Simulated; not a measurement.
A self-consistent single point of a (100) slab of Li3N (cut from a parent of space group no. 191; 12 atoms in the cell) with the unnamed code.

Level of theory: PBE (plane waves, PAW; the unnamed code).

```xyz
12
Lattice="3.6317 0.0000 0.0000 0.0000 3.8506 0.0000 0.0000 0.0000 22.3871" Properties=species:S:1:pos:R:3 pbc="T T T"
Li     0.0000     0.0000     7.0000
Li     0.0000     0.0000     9.0968
Li     1.8159     1.9253     8.0484
N      1.8159     0.0000     8.0484
Li     1.8159     0.0000    10.1452
Li     1.8159     0.0000    12.2419
Li     0.0000     1.9253    11.1936
N      0.0000     0.0000    11.1936
Li     0.0000     0.0000    13.2903
Li     0.0000     0.0000    15.3871
Li     1.8159     1.9253    14.3387
N      1.8159     0.0000    14.3387
```

Reference input (self-consistent single point, DFT, PBE, plane waves, default PAW files): basis.ecutwfc = 420 eV; kpoints.mp_grid.grid = 6 6 1; hamiltonian.xc = pbe; hamiltonian.pseudopotentials = {kind: paw} (the program's default PAW files); scf.occupations.method = fermi_dirac; scf.occupations.width = 0.01 eV. This run's input differs from it in these lines:

Unnamed-code input:
```diff
@@ -20,3 +20,3 @@
 basis:
-  ecutwfc: 420.0 eV
+  ecutwfc: 840.0 eV
 kpoints:
```

Log, with long lists cut:

```
SCF iter   1: F=—  HF=-2997.854148 eV  |F-HF|=—  |Δ(HF+E_count)|=         —  Δρ=1.95e-3  dr2=1.24e-2  ethr=1.77e-3  ⟨swp⟩=7.6  Hψ=2810  notcnv=0  defer=8
all-band conjugate gradients solve this SCF's bands
preconditioner: auto → Resta (q_TF=auto, 1.952 Å⁻¹)
SCF iter   2: F=—  HF=-2997.855530 eV  |F-HF|=—  |Δ(HF+E_count)|=   1.38e-3  Δρ=1.47e-3  dr2=6.57e-3  ethr=2.96e-5  ⟨swp⟩=2.9  Hψ=990  notcnv=0  defer=88
   [... lines left out ...]
SCF iter   5: F=—  HF=-2997.855671 eV  |F-HF|=—  |Δ(HF+E_count)|=   5.22e-5  Δρ=6.05e-5  dr2=1.90e-5  ethr=3.30e-7  ⟨swp⟩=2.5  Hψ=747  notcnv=0  defer=88
SCF iter   6: F=—  HF=-2997.855734 eV  |F-HF|=—  |Δ(HF+E_count)|=   6.26e-5  Δρ=2.78e-5  dr2=5.02e-6  ethr=4.53e-8  ⟨swp⟩=2.1  Hψ=707  notcnv=0  defer=88
SCF iter   7: F=—  HF=-2997.855738 eV  |F-HF|=—  |Δ(HF+E_count)|=   4.34e-6  Δρ=1.20e-5  dr2=6.99e-7  ethr=1.20e-8  ⟨swp⟩=2.0  Hψ=632  notcnv=0  defer=88
SCF iter   8: F=-2997.855739 eV  HF=-2997.855739 eV  |F-HF|=1.93e-8  |Δ(HF+E_count)|=   4.62e-7  Δρ=2.77e-6  dr2=2.95e-8  ethr=2.38e-10  ⟨swp⟩=12.3  Hψ=2809  notcnv=0
SCF 1 converged in 8 iterations: F = -2997.855739 eV  dr2 = 2.95e-8
Free energy (F): -2997.855739 eV
Internal energy: -2997.855739 eV  (E = F + TS)
E sigma→0 (E₀):  -2997.855739 eV
Fermi energy:    -0.160399 eV
--- Forces (eV/Å), atoms counted from 1 ---
  atom   1  Li    -0.00000000    -0.00000000     0.01711775
  atom   2  Li    -0.00000000     0.00000000     0.02477183
  atom   3  Li    -0.00000000    -0.00000000    -0.15538879
  atom   4  N     -0.00000000    -0.00000000     0.08599747
  atom   5  Li     0.00000000    -0.00000000     0.03274148
  atom   6  Li    -0.00000000     0.00000000    -0.03274148
  atom   7  Li     0.00000000     0.00000000     0.00000000
  atom   8  N      0.00000000     0.00000000     0.00000000
  atom   9  Li     0.00000000    -0.00000000    -0.02477183
   [... lines left out ...]
  atom  12  N      0.00000000     0.00000000    -0.08599747
--- Stress (GPa, compression-positive) ---
       -2.314217       0.000000       0.000000
        0.000000       0.077771       0.000000
        0.000000       0.000000       0.061736
  P = ⅓ Tr σ = -0.7249 GPa (-7.249 kbar)
  The stress holds the Pulay correction. Without it, at fixed plane waves, as pw.x and ABINIT print it: P = -0.7263 GPa
```

The run converged in 8 iterations. Against the reference run the free energy drops by 1.4 meV/atom, the largest force stays at 0.155 eV/Å and the gap on the mesh stays at 0.934 eV.

The starting cell has typed, rounded lattice constants, without a prior relaxation at this level. The slab is cut from that crystal, and its faces are unrelaxed. Its lattice was rescaled by up to half a per cent. Spin polarisation is off, though cut faces can carry moments; a gap of a slab can lie between surface states.
